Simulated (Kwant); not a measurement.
Model: Hückel tight-binding model, one pz orbital an atom, one spin, coherent transport at 0 K (Kwant). Conductance is in e²/h.

Model system: π system c1ccncc1 between two chain leads. The π system is taken as planar. Atoms are numbered from 0 in the order of the SMILES. Site energies (eV, carbon 0): [0.0, 0.0, 0.0, -1.5, 0.0, 0.0]. Bonds (i, j, β in eV): (0,1,-3) (1,2,-3) (2,3,-3) (3,4,-3) (4,5,-3) (5,0,-3). Leads: chains of hopping −4.5 eV, joined by −0.9 eV to atoms 0 and 1.

Site energies and bond integrals are typed Hückel values.

Sweep values stay those of the base run.

One input was changed, with this effect: transmission at E = 0 0.0036 → < 1e-12.

Task: Which change was it?
A. contacts moved from atoms [0, 1] to [1, 5]
B. contacts moved from atoms [0, 1] to [0, 2]
C. contacts moved from atoms [0, 1] to [2, 4]
D. contacts moved from atoms [0, 1] to [1, 4]
E. contacts moved from atoms [0, 1] to [1, 2]

Result: A, contacts moved from atoms [0, 1] to [1, 5]
